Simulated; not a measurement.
Start of a relaxation of Pt-slab on GaN(0001), H below, bare-slab (a run towards one local minimum of the spacing) (the planes next to the gap being Ga below and Pt above; layers strained to one cell):

```
CELL_PARAMETERS angstrom
      5.54332     0.00000     0.00000
     -2.77166     4.80066     0.00000
      0.00000     0.00000    34.03800
ATOMIC_POSITIONS crystal
  N  0.33333 0.33333 0.29526
  N  0.66667 0.00000 0.29526
  N  0.00000 0.66667 0.29526
  Ga 0.33333 0.00000 0.31496
  Ga 0.66667 0.66667 0.31496
  Ga 0.00000 0.33333 0.31496
  N  0.33333 0.00000 0.37254
  N  0.66667 0.66667 0.37254
  N  0.00000 0.33333 0.37254
  Ga 0.33333 0.33333 0.39224
  Ga 0.66667 0.00000 0.39224
  Ga 0.00000 0.66667 0.39224
  N  0.33333 0.33333 0.44982
  N  0.66667 0.00000 0.44982
  N  0.00000 0.66667 0.44982
  Ga 0.33333 0.00000 0.46952
  Ga 0.66667 0.66667 0.46952
  Ga 0.00000 0.33333 0.46952
  H  0.33333 0.33333 0.26441
  H  0.66667 0.00000 0.26441
  H  0.00000 0.66667 0.26441
  Pt 0.16667 0.33333 0.53562
  Pt 0.16667 0.83333 0.53562
  Pt 0.66667 0.33333 0.53562
  Pt 0.66667 0.83333 0.53562
  Pt 0.33333 0.66667 0.60228
  Pt 0.33333 0.16667 0.60228
  Pt 0.83333 0.66667 0.60228
  Pt 0.83333 0.16667 0.60228
  Pt 0.50000 0.50000 0.66894
  Pt 0.50000 0.00000 0.66894
  Pt 0.00000 0.50000 0.66894
  Pt 0.00000 0.00000 0.66894
  Pt 0.16667 0.33333 0.73560
  Pt 0.16667 0.83333 0.73560
  Pt 0.66667 0.33333 0.73560
  Pt 0.66667 0.83333 0.73560
```

All values below come from PBE+D3(BJ) (plane waves to 420 eV, PAW). Spin–orbit coupling is left out. Its k-point mesh 7×7×1, Fermi–Dirac width 0.05 eV. A dipole correction is on.

Held fixed: the whole cell; x and y of atoms 30, 31, 32, 33, 34, 35, 36, 37 are held; free forces relaxed under 0.02 eV/Å.

Q: What does it relax into, and how much energy is released?

A: The energy falls by 0.510 eV, and the end has space group P3, which the start had and the run cannot lower; the largest move of an atom within the cell is 0.134 Å (Pt35).

```
CELL_PARAMETERS angstrom
      5.54332     0.00000     0.00000
     -2.77166     4.80066     0.00000
      0.00000     0.00000    34.03800
ATOMIC_POSITIONS crystal
  N  0.33334 0.33333 0.29314
  N  0.66667 0.00001 0.29314
  N  0.99999 0.66666 0.29314
  Ga 0.33333 0.99999 0.31335
  Ga 0.66666 0.66667 0.31335
  Ga 0.00001 0.33334 0.31335
  N  0.33331 0.99996 0.36908
  N  0.66665 0.66669 0.36908
  N  0.00004 0.33335 0.36908
  Ga 0.33320 0.33330 0.39076
  Ga 0.66670 0.99990 0.39076
  Ga 0.00010 0.66680 0.39076
  N  0.33189 0.33328 0.44660
  N  0.66672 0.99861 0.44660
  N  0.00139 0.66811 0.44660
  Ga 0.33916 0.00573 0.46921
  Ga 0.66657 0.66084 0.46921
  Ga 0.99427 0.33343 0.46921
  H  0.33333 0.33333 0.26298
  H  0.66667 0.00000 0.26298
  H  0.00000 0.66667 0.26298
  Pt 0.16366 0.33302 0.53737
  Pt 0.16937 0.83634 0.53737
  Pt 0.66667 0.33333 0.53305
  Pt 0.66698 0.83063 0.53737
  Pt 0.33333 0.66667 0.60542
  Pt 0.33535 0.16933 0.60478
  Pt 0.83397 0.66465 0.60478
  Pt 0.83067 0.16603 0.60478
  Pt 0.50000 0.50000 0.67192
  Pt 0.50000 0.00000 0.67192
  Pt 0.00000 0.50000 0.67192
  Pt 0.00000 0.00000 0.67184
  Pt 0.16667 0.33333 0.73954
  Pt 0.16667 0.83333 0.73954
  Pt 0.66667 0.33333 0.73948
  Pt 0.66667 0.83333 0.73954
```
